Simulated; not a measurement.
## Ge/InP (001) superlattice on Ge, mixed-cation interfaces in a 2x1 pattern

A (001) superlattice of 6 double layers of Ge and 6 of InP (Ge in the diamond structure, InP in zinc blende), in-plane lattice that of Ge; at each interface one plane holds the two cations half and half, in a 2x1 pattern; the cell holds In12Ge24P12.

Method: PBE (plane waves to 420 eV, PAW). Scalar-relativistic, without spin–orbit coupling; PBE gaps are too small against experiment. Its k-point mesh 4×8×1, Fermi–Dirac width 0.01 eV.

The period comes out as 35.81 Å. The in-plane lattice vector is 8.155 Å. The strain of bulk InP held on this lattice, in plane and along the normal is -3.23 %, then +3.33 % and the PBE gap of the superlattice over the mesh and listed points off it is closed, bands overlapping by 0.1 eV, a closing that PBE's small gaps can cause. The slope of the mean potential energy in Ge comes out as -1.5 MV/cm × e. The slope of the mean potential energy in InP comes out as +1.8 MV/cm × e. As the bands overlap, charge can move between the layers and interfaces, so both slopes belong to this closed-gap state on this coarse mesh and needn't hold for a superlattice with an open gap.

```
CELL_PARAMETERS angstrom
      8.15530     0.00000     0.00000
      0.00000     4.07765     0.00000
      0.00000     0.00000    35.80787
ATOMIC_POSITIONS crystal
  In 0.00000 0.00000 0.99746
  Ge 0.50000 0.00000 0.00081
  Ge 0.25451 0.00000 0.04166
  Ge 0.74549 0.00000 0.04166
  Ge 0.25778 0.50000 0.08148
  Ge 0.74222 0.50000 0.08148
  Ge 0.00000 0.50000 0.12028
  Ge 0.50000 0.50000 0.12372
  Ge 0.00000 0.00000 0.16071
  Ge 0.50000 0.00000 0.16341
  Ge 0.24641 0.00000 0.20238
  Ge 0.75359 0.00000 0.20238
  Ge 0.24700 0.50000 0.24255
  Ge 0.75300 0.50000 0.24255
  Ge 0.00000 0.50000 0.28384
  Ge 0.50000 0.50000 0.28168
  Ge 0.00000 0.00000 0.32441
  Ge 0.50000 0.00000 0.32169
  Ge 0.25588 0.00000 0.36317
  Ge 0.74412 0.00000 0.36317
  Ge 0.25276 0.50000 0.40369
  Ge 0.74724 0.50000 0.40369
  Ge 0.00000 0.50000 0.44105
  Ge 0.50000 0.50000 0.44599
  In 0.00000 0.00000 0.48634
  Ge 0.50000 0.00000 0.48735
  P  0.26381 0.00000 0.52741
  P  0.73619 0.00000 0.52741
  In 0.25944 0.50000 0.57108
  In 0.74056 0.50000 0.57108
  P  0.00000 0.50000 0.61150
  P  0.50000 0.50000 0.61619
  In 0.00000 0.00000 0.65533
  In 0.50000 0.00000 0.65898
  P  0.24500 0.00000 0.69996
  P  0.75500 0.00000 0.69996
  In 0.24597 0.50000 0.74316
  In 0.75403 0.50000 0.74316
  P  0.00000 0.50000 0.78732
  P  0.50000 0.50000 0.78469
  In 0.00000 0.00000 0.83070
  In 0.50000 0.00000 0.82766
  P  0.25628 0.00000 0.87207
  P  0.74372 0.00000 0.87207
  In 0.25548 0.50000 0.91521
  In 0.74452 0.50000 0.91521
  P  0.00000 0.50000 0.95503
  P  0.50000 0.50000 0.96219
```
